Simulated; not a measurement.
Amorphous Si$_{24}$C$_{40}$, 64 atoms at 2.99 g/cm³, one PBE-relaxed geometry, zone centre. Methods: PBE, spin-unpolarised, scalar-relativistic without spin-orbit coupling; r2SCAN, spin-polarised, scalar-relativistic without spin-orbit coupling. Plane waves to 420 eV (r2SCAN 500 eV). At PBE the levels at the empty edge of the gap are localised (band-tail or defect states). The level spacing changes with the k-mesh, so it is a value of this cell and mesh. The smearing was 0.05 eV for PBE and 0.01 eV for r2SCAN.

The cell was made by melting and quenching with the CHGNet potential and then relaxed with DFT. The hot cell started wider than the set density and was brought back towards it in steps. It is the lowest in DFT energy of 2 quenches. It is a model cell: composition and starting density were chosen by hand, and all elements were melted together. No dispersion term was used. A short ab initio anneal came between quench and relaxation. Its density started from a set value of 3.09 and ended at 2.99 g/cm³. Cooling (nominally 2100 K/ps over its main leg) ran many orders faster than in experiment, which tends to leave more defects and strain. A cell of this size samples the disorder only roughly. The volume was held where the preparation left it and the shape relaxed, at a PBE pressure of 6.5 GPa. Stress components on the final sampling reach 7.0 GPa. On a 2×2×2 Γ-centred mesh force components of up to 0.22 eV/Å stay, since the relaxation ran on one k-point at (1/4, 1/4, 1/4).

The relaxation ran on one k-point at (1/4, 1/4, 1/4). At PBE the level gap is 0.18 eV on a 2×2×2 Γ-centred mesh, and the spacing at the zone centre alone 0.25 eV.

### Question
What zone-centre spacing does r2SCAN give, roughly?

### Answer
0.38 eV (+0.13 eV against PBE); its state has local moments that cancel in total. PBE was run without spin polarisation, so the difference mixes the change of functional with that of the spin state.

The highest filled and the lowest empty state spread over these numbers of atoms (participation numbers): PBE: 29.7 and 11.0; r2SCAN: 23.4 and 10.1.
